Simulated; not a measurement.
# A computed series for KI: response to strain

The parent structure is KI in the rock salt structure (space group Fm-3m, No. 225; a = 7.182 Å). Axes: x, y, z lie along the cube axes.

Strains are applied to the cell and any free atomic positions relax; under biaxial strain the out-of-plane vector relaxes too.

Level of theory: PBE/PAW, spin-orbit coupling left out.

Notes on the quantities. energy relative to the base: free energy F.

```csv
"biaxial strain, plane normal [001], relaxed out of plane (%)",energy relative to the base (meV/atom)
0,0.0
0.5,0.2
1,0.7
1.5,1.6
2,?
2.5,4.3
3,6.1
```

Question: Fit ΔE = Aε² + Bε³ (ε in %) to the rows shown and predict the withheld row.

Answer: Least squares on the printed values gives A = 0.738 and B = -0.020 meV/atom (largest residual 0.0 meV/atom); this predicts 2.8 meV/atom, and the run gives 2.8 meV/atom, in agreement.

Whether these cells are dynamically stable was not tested.
